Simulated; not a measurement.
Start of a relaxation of (V,Nb)N alloy cell Nb3VN4 (rock salt start), prepared with a machine-learned potential:

```yaml
crystal:
  lattice:
    - [0.00000, 4.37258, 4.37258]
    - [4.37463, -0.00157, 4.37415]
    - [4.37463, 4.37415, -0.00157]
  atoms:
    - { symbol: Nb, position: [0.00000, 0.00000, 0.00000] }
    - { symbol: Nb, position: [0.00000, 0.00000, 0.50000] }
    - { symbol: V, position: [0.00000, 0.50000, 0.00000] }
    - { symbol: Nb, position: [0.00000, 0.50000, 0.50000] }
    - { symbol: Nb, position: [0.50000, 0.00000, 0.00000] }
    - { symbol: Nb, position: [0.50000, 0.00000, 0.50000] }
    - { symbol: V, position: [0.50000, 0.50000, 0.00000] }
    - { symbol: Nb, position: [0.50000, 0.50000, 0.50000] }
    - { symbol: N, position: [0.25000, 0.26770, 0.23230] }
    - { symbol: N, position: [0.24079, 0.25921, 0.75921] }
    - { symbol: N, position: [0.25921, 0.74079, 0.24079] }
    - { symbol: N, position: [0.25000, 0.73230, 0.76770] }
    - { symbol: N, position: [0.75000, 0.26770, 0.23230] }
    - { symbol: N, position: [0.74079, 0.25921, 0.75921] }
    - { symbol: N, position: [0.75921, 0.74079, 0.24079] }
    - { symbol: N, position: [0.75000, 0.73230, 0.76770] }
```

All values below come from PBE (plane waves to 420 eV, PAW). Scalar-relativistic, without spin–orbit coupling; the runs are not spin-polarised. Its k-point mesh 5×5×5, Fermi–Dirac width 0.05 eV.

Held fixed: nothing of the cell; free forces relaxed under 0.03 eV/Å.

Question: What does it relax into, and how much energy is released?

Answer: The energy falls by 0.071 eV, and the end has space group Cmmm, which the start had and the run cannot lower.

```yaml
crystal:
  lattice:
    - [0.00000, 4.36041, 4.36041]
    - [4.35010, 0.00199, 4.35842]
    - [4.35010, 4.35842, 0.00199]
  atoms:
    - { symbol: Nb, position: [0.00000, 0.00000, 0.00000] }
    - { symbol: Nb, position: [0.00000, 0.00000, 0.50000] }
    - { symbol: V, position: [0.00000, 0.50000, 0.00000] }
    - { symbol: Nb, position: [0.00000, 0.50000, 0.50000] }
    - { symbol: Nb, position: [0.50000, 0.00000, 0.00000] }
    - { symbol: Nb, position: [0.50000, 0.00000, 0.50000] }
    - { symbol: V, position: [0.50000, 0.50000, 0.00000] }
    - { symbol: Nb, position: [0.50000, 0.50000, 0.50000] }
    - { symbol: N, position: [0.25000, 0.26226, 0.23774] }
    - { symbol: N, position: [0.24340, 0.25660, 0.75660] }
    - { symbol: N, position: [0.25660, 0.74340, 0.24340] }
    - { symbol: N, position: [0.25000, 0.73774, 0.76226] }
    - { symbol: N, position: [0.75000, 0.26226, 0.23774] }
    - { symbol: N, position: [0.74340, 0.25660, 0.75660] }
    - { symbol: N, position: [0.75660, 0.74340, 0.24340] }
    - { symbol: N, position: [0.75000, 0.73774, 0.76226] }
```
